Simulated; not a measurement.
A 64-atom cell of Bi on the Sb site in zinc-blende GaSb, charge 0, off equilibrium (a step of a relaxation). All values below come from PBE, PAW (plane waves to 420 eV). 2×2×2 shifted k-points, no spin polarisation. The relaxation began from host sites, with small random moves. Other starts of this defect can end lower.

```
64
Lattice="12.425 0.000 0.000 0.000 0.000 -12.425 0.000 12.425 0.000" Properties=species:S:1:pos:R:3 pbc="T T T"
Ga     0.000     0.002     0.009
Ga     0.018     3.160    -3.126
Ga     3.091     3.058    -0.032
Ga     3.105     0.006    -3.100
Bi     1.603     4.671    -1.521
Sb     1.546     1.556    -4.654
Sb     4.659     1.545    -1.549
Sb     4.656     4.668    -4.661
Ga     0.045     6.210     0.039
Ga    -0.002     9.310    -3.107
Ga     3.102     9.314     0.006
Ga     3.147     6.237    -3.070
Sb     1.562    10.873    -1.556
Sb     1.551     7.769    -4.667
Sb     4.651     7.767    -1.553
Sb     4.655    10.868    -4.653
Ga     0.007    -0.005    -6.211
Ga    -0.004     3.114    -9.319
Ga     3.101     3.099    -6.210
Ga     3.107     0.008    -9.315
Sb     1.559     4.665    -7.771
Sb     1.549     1.551   -10.880
Sb     4.659     1.562    -7.767
Sb     4.659     4.653   -10.878
Ga     0.002     6.204    -6.212
Ga    -0.007     9.321    -9.324
Ga     3.110     9.325    -6.218
Ga     3.114     6.215    -9.322
Sb     1.548    10.876    -7.772
Sb     1.552     7.761   -10.880
Sb     4.652     7.763    -7.770
Sb     4.667    10.868   -10.875
Ga     6.221     0.001     0.003
Ga     6.211     3.104    -3.098
Ga     9.319     3.102    -0.008
Ga     9.323    -0.007    -3.110
Sb     7.758     4.660    -1.549
Sb     7.760     1.551    -4.653
Sb    10.873     1.548    -1.546
Sb    10.875     4.662    -4.651
Ga     6.215     6.220     0.004
Ga     6.205     9.317    -3.102
Ga     9.323     9.320     0.008
Ga     9.312     6.208    -3.109
Sb     7.774    10.875    -1.556
Sb     7.772     7.760    -4.658
Sb    10.871     7.774    -1.549
Sb    10.876    10.879    -4.664
Ga     6.214    -0.008    -6.216
Ga     6.213     3.098    -9.321
Ga     9.317     3.112    -6.206
Ga     9.319    -0.007    -9.314
Sb     7.765     4.651    -7.766
Sb     7.761     1.549   -10.866
Sb    10.881     1.555    -7.763
Sb    10.865     4.655   -10.869
Ga     6.216     6.220    -6.209
Ga     6.208     9.313    -9.324
Ga     9.313     9.321    -6.219
Ga     9.314     6.218    -9.325
Sb     7.768    10.876    -7.774
Sb     7.758     7.764   -10.867
Sb    10.875     7.770    -7.773
Sb    10.870    10.880   -10.870
```

Which atoms (counted from 1) feel the largest forces, and how much energy is released by the end of this relaxation?


```tsv
atom	Fx	Fy	Fz	size (eV/Å)
Ga3	0.45	-0.12	0.55	0.72
Ga9	-0.60	0.19	-0.01	0.63
Ga12	-0.02	0.12	-0.57	0.58
Ga2	-0.22	-0.45	0.08	0.50
Bi5	-0.26	0.05	-0.27	0.38
Sb15	0.24	0.17	0.18	0.35
```
Relaxation lowers the energy by 0.13 eV.
